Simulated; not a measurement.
Band offset of BAs/GaN (001) on BAs by the potential line-up, from a (001) superlattice of 6 double layers of BAs and 6 of GaN (both in the zinc blende type), in-plane lattice that of BAs; the first cation plane of GaN is replaced by that of BAs, so both interfaces are alike; the cell holds B7As6N6Ga5 (GaN held in this type, which need not be the stable form). Offsets are the edge of GaN less that of BAs.

Methods: PBE (plane waves to 420 eV, PAW); HSE06 (plane waves to 420 eV, PAW); HSE06 with spin-orbit coupling (plane waves to 420 eV, PAW). Geometries and values that name no level are of the first. Values not marked SOC have no spin–orbit coupling; PBE gaps are too small against experiment. Its k-point mesh 7×7×1, Fermi–Dirac width 0.01 eV. HSE06 ran on meshes of its own (6×6×4, 6×6×5, 5×5×1); its edges and gaps are taken over the mesh and over extra points off it, mostly where PBE has its edges.

```
quantity (eV)                                          BAs    GaN
---------------------------------------------------  -----  -----
valence edge over the bulk's mean potential (HSE06)  3.706  3.183
conduction edge over the same (HSE06)                5.547  5.249
```

In the superlattice the mean electrostatic potential energy in GaN lies -0.877 eV against that in BAs (PBE).

Task: Work out the offsets.

Result: Valence: 3.183 − (3.706) + (-0.877) = -1.40 eV. Conduction: 5.249 − (5.547) + (-0.877) = -1.18 eV.
